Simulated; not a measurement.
Formation energy of the charge states +2, +1 and 0 (negative ones weren't run) of C interstitial in metastable 2H silicon carbide (start: void with 1C3Si nearest; 96-site cell, 2×2×2 shifted sampling) against the Fermi level, Si-rich (Δμ(C) = -0.40 eV; only phases computed here count, gases as isolated molecules at 0 K). Computed with PBE, PAW (plane waves to 420 eV).

Details: 96-site cell; 2×2×2 shifted k-points; host gap 2.31 eV; charged states image-corrected; energies good to tenths of an eV; flagged in the runs: a host whose relaxation on this sampling wasn't shown to rest, a strain field that reaches the edge of the cell.

```tsv
E_F − E_VBM (eV)	q = +2	q = +1	q = 0
0.00	5.35	5.70	6.85
0.29	5.93	5.99	6.85
0.58	6.50	6.28	6.85
0.87	7.08	6.56	6.85
1.15	7.66	6.85	6.85
1.44	8.23	7.14	6.85
1.73	8.81	7.43	6.85
2.02	9.39	7.72	6.85
2.31	9.96	8.01	6.85
```

Crossings of the lowest lines: (+2/+1) at 0.35 eV; (+1/0) at 1.15 eV.
